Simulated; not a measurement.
Output of an unnamed-code run (abridged):

```
WARN the atoms were moved onto the symmetric positions of the space group found under crystal.symmetry.tolerance 1.0e-5 (fractional …
WARN dft: RAYON_NUM_THREADS=1 ignored (pool sized by the plan → 1); use --threads N
Pseudopotentials: kind: paw
Pseudopotential: Li, paw, valence charge 3
Pseudopotential: Zr, paw, valence charge 12
Pseudopotential: N, paw, valence charge 5
Crystal: 5 atoms, lattice volume = 51.031 Å³
Basis set: ecut = 420 eV, 1003 PW (Γ), exchange–correlation on 48×48×80 points (8 copies of the dense FFT grid, shifted against one another)
Bands: 19, of which v1, the nominal top of the filled ones, is band 14 counted from 1 (13 counted from 0)
Symmetry: 6 space group operations
Space group: P3m1 (ITA 156), of the structure as read, at distance tolerance 3.7e-5 Å
k-points: 50 of 405 (time reversal used)
PAW frozen core: Zr, regenerated for the run's functional, and the local potential with it
PAW frozen core: N, regenerated for the run's functional, and the local potential with it
Initial density: superposition of atomic densities (neutral atoms: chi_scale 0, normalization atom), corrected by the library's trained network
Initial wavefunctions: pseudopotential atomic-orbital guess
Eigensolver: davidson
Functional: x = pbesol(κ = 0.804, μ = 0.12345679012345678), c = pbesol(β = 0.046)
SCF iter   1: F=—  HF=-5297.734654 eV  |F-HF|=—  |Δ(HF+E_count)|=         —  Δρ=1.29e-2  dr2=9.94e-2  ethr=1.77e-3  ⟨swp⟩=6.0  Hψ=4389  notcnv=0
all-band conjugate gradients solve this SCF's bands
preconditioner: auto → none
SCF iter   2: F=—  HF=-5297.712711 eV  |F-HF|=—  |Δ(HF+E_count)|=   2.19e-2  Δρ=2.51e-3  dr2=5.19e-3  ethr=3.55e-4  ⟨swp⟩=2.3  Hψ=1661  notcnv=0  defer=49
SCF iter   3: F=—  HF=-5297.711597 eV  |F-HF|=—  |Δ(HF+E_count)|=   1.11e-3  Δρ=7.62e-4  dr2=2.88e-4  ethr=1.86e-5  ⟨swp⟩=2.0  Hψ=1361  notcnv=0  defer=50
SCF iter   4: F=—  HF=-5297.711549 eV  |F-HF|=—  |Δ(HF+E_count)|=   4.80e-5  Δρ=2.76e-4  dr2=4.15e-5  ethr=1.03e-6  ⟨swp⟩=2.2  Hψ=1265  notcnv=0  defer=50
SCF iter   5: F=—  HF=-5297.711556 eV  |F-HF|=—  |Δ(HF+E_count)|=   6.92e-6  Δρ=7.22e-5  dr2=1.18e-6  ethr=1.48e-7  ⟨swp⟩=2.0  Hψ=1179  notcnv=0  defer=50
SCF iter   6: F=-5297.711556 eV  HF=-5297.711556 eV  |F-HF|=8.49e-10  |Δ(HF+E_count)|=   4.15e-7  Δρ=7.90e-6  dr2=2.28e-8  ethr=3.57e-10  ⟨swp⟩=7.8  Hψ=4361  notcnv=0
SCF 1 converged in 6 iterations: F = -5297.711556 eV  dr2 = 2.28e-8
SCF converged after 6 iterations
Free energy (F): -5297.711556 eV
Harris-Foulkes:  -5297.711556 eV  (|F-HF|=8.49e-10)
Internal energy: -5297.711556 eV  (E = F + TS)
E sigma→0 (E₀):  -5297.711556 eV
Fermi energy:    10.243679 eV
--- Per-component energies (eV) ---
  E_band       = -240.567407
  E_kinetic    = 640.235215
  E_local      = -1319.404173  (includes V_loc(G=0)·N_el)
  E_nonlocal   = 103.079659
  E_hartree    = 425.331401
  E_xc         = -303.916721
  E_vxc        = -374.116436  (∫ρ·V_xc dr)
  E_paw        = -3182.501934  (= ΣΔE_a)
  E_vpaw       = -141.020628  (= ΣTr[D̂ρ^β])
  E_aug_tail   = 0.000211  (compensation charges beyond the density's cutoff)
  E_ewald      = -1660.757132
  E_core_change = 0.221918  (= ΣΔE_core)
  E_smearing   = -0.000000  (= −TS)
  E_closure    = -0.000000  (closes the sum)
  Σ components = -5297.711556   (vs F -5297.711556, Δ=0.00e0)
--- Forces (eV/Å), atoms counted from 1 ---
  atom   1  Li    -0.00000000     0.00000000    -0.39018893
  atom   2  Li    -0.00000000     0.00000000     0.11089959
  atom   3  Zr     0.00000000    -0.00000000     0.23794453
  atom   4  N     -0.00000000    -0.00000000     0.20414245
  atom   5  N      0.00000000     0.00000000    -0.16278874
  max |Σ_I F_I| component: 8.91e-6 eV/Å
--- Stress (GPa, compression-positive) ---
       -4.556872       0.000000       0.000000
        0.000000      -4.556872      -0.000000
        0.000000      -0.000000      -4.137948
  P = ⅓ Tr σ = -4.4172 GPa (-44.172 kbar)
  The stress holds the Pulay correction. Without it, at fixed plane waves, as pw.x and ABINIT print it: P = -4.7801 GPa
--- Band table (eV; the first three rows and the last of 50) ---
  k-point 0: bands = ["-38.5153", "-34.3497", "-34.1427", "-16.7793", "-16.2832", "-16.2832", "-3.9921", "-2.4350", "4.8345", "6.6385", "6.6385", "8.9660", "9.4013", "9.4013", "12.3042", "12.3042", "12.9478", "14.1656", "16.0371"]
  k-point 1: bands = ["-38.5152", "-34.3502", "-34.1422", "-16.7792", "-16.2832", "-16.2832", "-3.9683", "-2.4845", "5.0872", "6.6639", "6.6639", "8.4768", "9.3277", "9.3277", "12.2778", "12.2778", "13.1386", "14.5550", "16.2452"]
  k-point 2: bands = ["-38.5152", "-34.3510", "-34.1415", "-16.7791", "-16.2832", "-16.2832", "-3.9267", "-2.5664", "5.6677", "6.7072", "6.7072", "7.5866", "9.2102", "9.2102", "12.2352", "12.2352", "13.4075", "15.4846", "16.3454"]
  k-point 49: bands = ["-38.4235", "-34.2561", "-34.2195", "-16.8230", "-16.8226", "-16.5714", "-2.8472", "-2.7720", "6.1693", "6.2142", "6.4535", "7.3683", "7.3913", "7.4378", "12.8926", "13.4501", "13.5065", "15.2563", "17.2270"]
```

The structure:

```
CELL_PARAMETERS angstrom
      3.28815     0.00000     0.00000
     -1.64407     2.84762     0.00000
      0.00000     0.00000     5.45011
ATOMIC_POSITIONS crystal
  Li 0.66667 0.33333 0.39274
  Li 0.33333 0.66667 0.61643
  Zr 0.00000 0.00000 0.00000
  N  0.66667 0.33333 0.77690
  N  0.33333 0.66667 0.22310
```

Task: Write an input that gives this output.

Result: Other spellings and defaults could give the same log, and not every line can be read from it. The input that was run (DFT, PBEsol, plane waves, default PAW files made with PBE):

Unnamed-code input:
```yaml
# Li2ZrN2
crystal:
  lattice:
    - [3.288145, 0.000000, 0.000000]
    - [-1.644072, 2.847617, 0.000000]
    - [0.000000, 0.000000, 5.450111]
  atoms:
    - { symbol: Li, position_ang: [1.644074, 0.949205, 2.140498] }
    - { symbol: Li, position_ang: [-0.000001, 1.898412, 3.359612] }
    - { symbol: Zr, position_ang: [0.000000, 0.000000, 0.000000] }
    - { symbol: N, position_ang: [1.644074, 0.949205, 4.234191] }
    - { symbol: N, position_ang: [-0.000001, 1.898412, 1.215920] }
basis:
  ecutwfc: 420.0
kpoints:
  mp_grid: { grid: [9, 9, 5] }
hamiltonian:
  xc: pbesol
  pseudopotentials: { kind: paw }
scf:
  occupations: { method: fermi_dirac, width: 0.02 }
output:
  forces: true
  eigenvalues: true
  stress: true
```

The starting cell comes from a database of computed structures (which also holds hypothetical and non-ambient phases and stackings), without a prior relaxation at this level. Its lattice was rescaled by up to half a per cent. One atom was moved a little off its site on purpose. With a pressure of about -4 GPa the cell is away from its equilibrium volume at this level. The unnamed code's pressure includes its estimate of the finite-basis (Pulay) stress.

The unnamed code is a program for electronic structure.
